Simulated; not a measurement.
Consider a (001) superlattice of 2 unit cells of PbZrO3 and 2 of LaScO3 (both in the cubic perovskite type), in-plane lattice that of PbZrO3; the cell holds Pb2O12Zr2La2Sc2 (PbZrO3 and LaScO3 held in this type, which need not be the stable form; untilted, as the cell's symmetry holds it, where a distortion can lie lower; tetragonal, P4mm, by the stacking itself, and relaxed into a polar state with cations and oxygens shifted apart along the normal).

The numbers are results of PBE (plane waves to 420 eV, PAW), not measurements. Spin–orbit coupling is left out; with elements this heavy it can move edges by tenths of an eV. Its k-point mesh 9×9×3, Fermi–Dirac width 0.05 eV.

Predict its period.


| Quantity | Result |
|---|---|
| period | 16.80 Å |
| in-plane lattice vector | 4.186 Å |
| strain of bulk LaScO3 held on this lattice, in plane and along the normal | +2.84 %, then -1.24 % |
